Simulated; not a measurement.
Response to strain in NbAs

Base system: NbAs (space group I4_1md, No. 109; a = 3.4739 Å, c = 11.7493 Å; relaxed with 0.1 eV smearing). Axes: x, y, z lie along a, b, c of the conventional cell.

Strains are applied to the cell and any free atomic positions relax; under biaxial strain the out-of-plane vector relaxes too.

Computed with plane-wave PAW DFT at the PBE level (unnamed code 420 eV), scalar-relativistic without spin-orbit coupling.

Candidates:
(a) biaxial strain +1.94 %, plane normal [001], relaxed out of plane
(b) uniaxial strain ε_xx = +4.87 %
(c) isotropic strain +0.15 %
(d) isotropic strain +0.95 %

Notes on the quantities. energy relative to the base: free energy F.

Order them by energy relative to the base, highest first.

(b) uniaxial strain ε_xx = +4.87 % (+32 meV/atom), (a) biaxial strain +1.94 %, plane normal [001], relaxed out of plane (+12 meV/atom), (d) isotropic strain +0.95 % (+7.1 meV/atom), (c) isotropic strain +0.15 % (+0.2 meV/atom)

Stability against distortions was not tested. The final runs are not spin-polarised.
